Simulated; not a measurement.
An input (PBEsol, no SOC):

Input:
```yaml
crystal:
  lattice:
    - [4.0952847725, 0, 0]
    - [-2.0476423862, 3.5466206487, 0]
    - [0, 0, 5.2048001816]
  atoms:
    - { symbol: Si, position: [0.6666666667, 0.3333333333, 0.25] }
    - { symbol: Si, position: [0.3333333333, 0.6666666667, 0.75] }
    - { symbol: Ni, position: [0.3333333333, 0.6666666667, 0.25] }
    - { symbol: Ni, position: [0.6666666667, 0.3333333333, 0.75] }
    - { symbol: Ni, position: [0, 0, 0.5] }
    - { symbol: Ni, position: [0, 0, 0] }
basis: { ecutwfc: 420, ecutrho_ratio: 4, xc_grid: 2, fft_grid_basis: typed }
kpoints: { mp_grid: { grid: [14, 14, 10] } }
hamiltonian:
  xc: pbesol
  dispersion: none
  pseudopotentials: { kind: paw }
scf: { occupations: { method: fermi_dirac, width: 0.05 }, convergence: { dr2_threshold: 0.0000000006 } }
relax: { f_tol: 0.005, max_steps: 50 }
output: { forces: true, stress: true }
checkpoint: { write: state.ck, write_every: 1000 }
```

Task: Which symmetry and how many k-points will the program report, and about how many plane waves at Γ?

Result: Space group P63/mmc (ITA 194) with 24 operations, k-points 144 of 1960, and 1433 plane waves at Γ.

Task: And the final pressure?

Result: -26.20 GPa (compression positive).

The cells carry an imposed strain or load. Stability against distortions was not tested. The final runs are not spin-polarised. The cell was made from Ni2Si (space group P6_3/mmc, No. 194; non-magnetic) by this change: isotropic strain +5.86 %.
